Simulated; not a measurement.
**CH3 on the 1x1 (10-10) surface of wurtzite ZnO (cut with top plane O + Zn), one in a 1x1 cell, started at the site 'over O at depth 0.9 Å'**

Host crystal: wurtzite ZnO, with a band gap (PBE, scalar-relativistic without spin-orbit coupling).

The numbers are results of PBE (plane waves to 420 eV, PAW), not measurements.

Slab: 20 atoms, 9.4 Å thick at the start under the adsorbate (thin: gaps and levels are the slab's own); k 6x4x1, smearing 0.01 eV, dipole-corrected; 8 atoms held, the rest relaxed; no symmetry held; spin-polarised, ending with about 1.0 μB a cell; orders that need a larger cell were not tried, no spin-orbit, no U, no dispersion correction. At the end it is bonded to Zn. In PBE this state lies 0.23 eV over the lowest of the starts that converged ('hollow O').

adsorption energy against CH4(g) − ½ H2(g): 206 kJ/mol
gap of the slab on its k-mesh: 0.09 eV
highest filled level below the top vacuum level: 4.96 eV
change of the step from the bottom to the top vacuum level, against the clean slab: -0.81 eV
energy released by relaxation: 3.31 eV
height of the binding atom over the mean of the host atoms within 0.3 Å of the top one: 2.084 Å
magnetic moment of the cell: 1.00 μB
nearest host atoms of the binding atom: Zn at 2.12 Å, O at 3.18 Å, O at 3.30 Å
largest move of a host atom: 0.30 Å
note: in the relaxation the adsorbate left its starting site by 1.5 Å
cost: around 27 core-minutes (rough)

A negative adsorption energy means that the adsorbate is more stable on the surface than in its reference.
